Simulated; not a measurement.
The reference is LaOF (space group P4/nmm, No. 129; a = 4.0401 Å, c = 5.7779 Å; a cell from a computed database, its experimental status unchecked).

It is then changed as follows: an isotropic linear strain of +0.64 %; the atoms relax in the strained cell.

Levels (PAW): PBEsol (420 eV, without spin-orbit coupling); r2SCAN (500 eV, no SOC); HSE06 (420 eV, no spin-orbit coupling).

One geometry, relaxed with PBEsol, under each level:

| level | band gap | lowest conduction level above the VBM at special points | pressure |
|---|---|---|---|
| PBEsol | 4.58 eV | A 4.59 eV; M 4.75 eV; Γ 4.86 eV; X 4.87 eV | -2.12 GPa |
| r2SCAN | 5.08 eV | A 5.09 eV; M 5.20 eV; Γ 5.46 eV; X 5.42 eV | 1.00 GPa |
| HSE06 | 6.40 eV | A 6.48 eV; M 6.40 eV; Γ 6.58 eV | – |

Single points use the geometry relaxed with PBEsol. Their cutoffs differ, which shifts pressures a little. The hybrid gap comes from the SCF mesh plus the semilocal run's edge points and a few special points and is an upper bound. No phonon test of stability was made.
